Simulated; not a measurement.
MoSi2: response to strain

Base system: MoSi2 (space group I4/mmm, No. 139; relaxed with 0.1 eV smearing).

```
MoSi2
1.0
   -1.58700     1.58700     3.88936
    1.58700    -1.58700     3.88936
    1.58700     1.58700    -3.88936
Si Mo
2 1
Cartesian
  0.00000   0.00000   5.17121
  0.00000   0.00000   2.60751
  0.00000   0.00000   0.00000
```

Cartesian axes are those of the cell as printed.

Strains are applied to the cell and any free atomic positions relax.

All numbers come from LDA, scalar-relativistic without spin-orbit coupling.

Candidates:
(a) tensor shear ε_xz = +0.29 %
(b) tensor shear ε_xz = +0.86 %
(c) tensor shear ε_xz = +1.43 %

Notes on the quantities. energy relative to the base: free energy F.

Problem. Order them by energy relative to the base, highest first.

Solution. (c) tensor shear ε_xz = +1.43 % (+7.0 meV/atom), (b) tensor shear ε_xz = +0.86 % (+2.5 meV/atom), (a) tensor shear ε_xz = +0.29 % (+0.3 meV/atom)

No phonon test of stability was made. The final runs are not spin-polarised.
